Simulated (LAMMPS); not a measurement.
An MD run on Al (fcc), a cell 116 Å long along the (001) normal (4032 atoms) with 53 % of it melted and the whole then held at 650 K and zero normal pressure.

Level of theory: classical MD, pair style eam/alloy, file AlCu.eam.alloy, run in LAMMPS.

| t (ps) | crystalline share |
|---|---|
| 0.000 | 0.467 |
| 3.000 | 0.496 |
| 6.000 | 0.574 |
| 9.000 | 0.638 |
| 12.00 | 0.676 |
| 15.00 | 0.733 |
| 18.00 | 0.793 |
| 21.00 | 0.857 |
| 24.00 | 0.965 |

Task: What do the data give for the interface speed (growth positive), the direction?

Result: The speed of each of the two interfaces is the slope of the share (from 0 to 18 ps, leaving out the last rows, where the melt is nearly used up) times half the cell length. interface speed (growth positive): 107 ± 8 m/s; direction: the crystal grows.
